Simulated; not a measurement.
We consider L1₂ (Cu3Au-type) Pt3Co, described by LDA (PAW).

Run with plane-wave cutoff 520 eV, 14×14×14 k mesh, Fermi–Dirac smearing 0.05 eV, spin-polarised with parallel moments, scalar-relativistic PAW data made under PBE.

Computed at the level's own relaxed cell.

Question: What does this level give for the lattice parameter a, bulk modulus and pressure derivative B′ of the bulk modulus?

Answer: 
- lattice parameter a: 3.801 Å
- bulk modulus: 288 GPa
- pressure derivative B′ of the bulk modulus: 5.3

The run finds no gap.

Spin–orbit coupling is not included.
